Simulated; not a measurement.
Base system: Mn$_{2}$B (space group I4/mcm, No. 140; a = 5.0106 Å, c = 4.0625 Å; non-magnetic). Axes: x, y, z lie along a, b, c of the conventional cell.

The values are results of PBEsol (PAW, no SOC), not measurements.

Now apply this change: the cell is scaled by 0.9758 in all directions; the atoms relax in the strained cell.

Stress of the strained cell less that of the base (GPa, compression positive):
```
   30.1     0.0     0.0
    0.0    30.1     0.0
    0.0     0.0    28.9
```

Question: Which secant stiffness values (nonlinear terms included at this strain) does this give?

Answer: B = −ΔP/(ΔV/V₀) with ΔV/V₀ = -0.0709: B (at held cell shape, above the free-shape value) ≈ 419 GPa.

As a check, the harmonic strain energy −½ V₀ Δσ:ε is 57 meV/atom; the computed energy rise is 52 meV/atom.

Whether these cells are dynamically stable was not tested. Seeded moments were not kept for the base. All final runs are without spin polarisation.
